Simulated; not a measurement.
Consider CsPbF3 in the cubic perovskite structure (space group Pm-3m, No. 221; a = 4.814 Å).

Perturbation: a hydrostatic pressure of 5 GPa.

Levels (PAW): PBEsol (420 eV, without spin-orbit coupling); PBEsol+SOC (420 eV, with spin-orbit coupling).

The geometry is relaxed with PBEsol.

```
Quantity                   Value
----------------  --------------
PBEsol hole mass  0.27 mₑ (at R)
PBEsol band gap          2.17 eV
PBEsol pressure         4.99 GPa
```

Task: What does PBEsol+SOC give at this geometry for the hole mass, band gap and pressure?

Result: The hole mass goes from 0.27 mₑ (at R) to 0.24 mₑ (at R); the band gap shrinks by 1.04 eV, from 2.17 eV to 1.13 eV; the pressure drops by 0.16 GPa to 4.83 GPa.

Single points use the geometry relaxed with PBEsol. Differences between runs with and without spin-orbit coupling are approximate. With Pb present, leaving out spin-orbit coupling can change the band edges. Load acts through the strain it causes; cell and atoms are relaxed under it. Masses are band curvatures over ±0.01 Å⁻¹ around the edge. Whether these cells are dynamically stable was not tested. Competing high-pressure phases were not computed. Many cubic perovskites are stable only at high temperature; tilts and polar distortions were not tested.
